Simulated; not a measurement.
How far PBE and r2SCAN part for MgB2, biaxial strain −1.13 %, plane normal [001], relaxed out of plane

Base system: MgB2 (space group P6/mmm, No. 191; a = 3.075 Å, c = 3.525 Å; relaxed with 0.1 eV smearing). Axes: x lies along a and z along c of the hexagonal cell.

(Cell as relaxed with PBE.)

Levels (PAW): PBE (420 eV, spin-orbit coupling left out); r2SCAN (500 eV, spin-orbit coupling left out).

Each level relaxes its own structure.

| base | PBE | r2SCAN |
|---|---|---|
| volume per atom | 9.62 Å³ | 9.55 Å³ |
| lattice parameter a | 5.811 bohr | 5.799 bohr |
| band gap | zero | zero |

Perturbation: compressive biaxial strain of 1.13 % in the plane normal to [001], as in epitaxy on a mismatched substrate; the out-of-plane cell vector and the atoms relax.

```csv
quantity,PBE,r2SCAN
mean in-plane stress (compression positive),+5.7 GPa,[?]
shortest interatomic distance,3.317 bohr,[?]
```

Question: What does r2SCAN give?

Answer: 
- mean in-plane stress (compression positive), r2SCAN: +5.9 GPa
- shortest interatomic distance, r2SCAN: 3.310 bohr

PBE's in-plane stress lies 0.2 GPa below r2SCAN's; PBE's shortest interatomic distance lies 0.007 bohr above r2SCAN's (0.2 %). Neither level is exact; r2SCAN is the comparison here, not a measurement.

Stability against distortions was not tested. The final runs are not spin-polarised.
